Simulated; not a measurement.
Base system: PbO (space group P4/nmm, No. 129; layered, stacked along the Cartesian z axis).

```
CELL_PARAMETERS angstrom
      4.03423     0.00000     0.00000
      0.00000     4.03423     0.00000
      0.00000     0.00000     4.99370
ATOMIC_POSITIONS crystal
  Pb 0.50000 0.00000 0.76226
  Pb 0.00000 0.50000 0.23774
  O  0.50000 0.50000 0.00000
  O  0.00000 0.00000 0.00000
```

Cartesian axes are those of the cell as printed.

Level of theory: PBE-D3(BJ), PAW, cutoff 420 eV, without spin-orbit coupling.

Before the change:

```
Quantity                         Result
-----------------------------  --------
Pressure                       0.01 GPa
Shortest interatomic distance   2.341 Å
```

The change: the cell is stretched by 3.00 % along x with no lateral relaxation, atoms relaxed at fixed cell.

How does this affect the largest internal atomic displacement?

The largest internal atomic displacement comes out as 0.032 Å.

What happens to the pressure?

The pressure (mean of the normal stresses, compression positive) drops by 1.312 GPa, from 0.01 GPa to -1.31 GPa.

How does this affect the shortest interatomic distance?

The shortest interatomic distance increases by 0.005 Å, from 2.341 Å to 2.346 Å.

Predict the new energy relative to the base.

The energy grows by 3.5 meV/atom.

The cells carry an imposed strain or load. No phonon test of stability was made. The D3 term's C6 switches between coordination references near this geometry, which can add small steps to energies.
